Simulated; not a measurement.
Defect: B-vacancy pair (B on one host Si site, one Si site vacant) in silicon, charge state +1. The step: one Si atom jumps into the vacancy from a nearby Si site (B-vacancy distance between ideal sites 3.87 → 4.54 Å); the atom moves 2.58 Å along (0.28, -0.26, 0.28) of the unit cell; the moving atom starts with neighbours Si at 2.35, 2 Si at 2.36 Å and ends with Si at 2.35, Si at 2.37, Si at 2.38 Å. A PBE band (plane-wave PAW, a 2×2×2 k-point mesh shifted by half a step, 64 host sites, 37 SCF runs with any check of the saddle's order, static, no finite-size correction) gives a forward barrier of 0.69 eV. The saddle point's order was not checked. The charge state is imposed; whether it is stable for some Fermi level was not computed. Forms of the defect that were not tried may lie lower.

Single points at the band's start and saddle point can refine it. Rough cost of one point, in units of the band's mean SCF on the same machine:

```tsv
Level	Cost of one point
PBE, a 3×3×3 k-point mesh shifted by half a step	about 4
r2SCAN at 500 eV, a 2×2×2 k-point mesh shifted by half a step	about 2
```

Problem. Which of these move the barrier by more than 0.1 eV, and how far does each move it?

Solution. PBE, a 3×3×3 k-point mesh shifted by half a step: -0.01 eV; r2SCAN at 500 eV, a 2×2×2 k-point mesh shifted by half a step: +0.19 eV. Each functional is compared with PBE at the same k-points.

The program is an electronic-structure code.
